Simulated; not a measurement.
# GaP under load (space group I-4m2): band-edge transport data

Data:

```
GaP
1.0
    0.00000     2.64558     2.78404
    2.64558     0.00000     2.78404
    2.64558     2.64558     0.00000
Ga P
1 1
Direct
  0.00000   0.00000   0.00000
  0.25000   0.25000   0.25000
```

These are PBE with spin-orbit coupling, rigid bands (plane waves, PAW) values and carry that method's errors. Condition of this run: biaxial stress in (001) of 4.2 GPa (compression positive) (the target of the relaxation). Cell: cell and atoms relaxed with PBEsol, then loaded as said.

The band gap comes out as 1.25 eV. The electron conductivity mass (300 K, dilute) is 0.40 (x), 0.40 (y), 0.25 (z) mₑ. The hole conductivity mass (300 K, dilute) comes out as 0.33 (x), 0.33 (y), 0.42 (z) mₑ. The effective density of states N_c (300 K) is 2.5e19 cm⁻³, the effective density of states N_v (300 K) is 9.8e18 cm⁻³ and the density-of-states mass, electrons is 1.00 mₑ. The density-of-states mass, holes is 0.53 mₑ, the Seebeck coefficient, n-type 1e19 cm⁻³, 300 K is -292 μV/K and the best n-type power factor at 300 K for τ = 10 fs (best axis; densities from 1e16 to 1e21 cm⁻³ tried, whether or not they can be reached) comes out as 15.4 μW/(cm·K²) at 1e20 cm⁻³. The Seebeck coefficient, p-type 1e19 cm⁻³, 300 K is 275 μV/K and the best p-type power factor at 300 K for τ = 10 fs (best axis; densities from 1e16 to 1e21 cm⁻³ tried, whether or not they can be reached) is 10.8 μW/(cm·K²) at 1e20 cm⁻³.

Rigid bands; masses and Seebeck coefficients take one relaxation time τ for all states and one kind of carrier; polarons and phonon drag are left out. Geometry: cell and atoms relaxed with PBEsol.
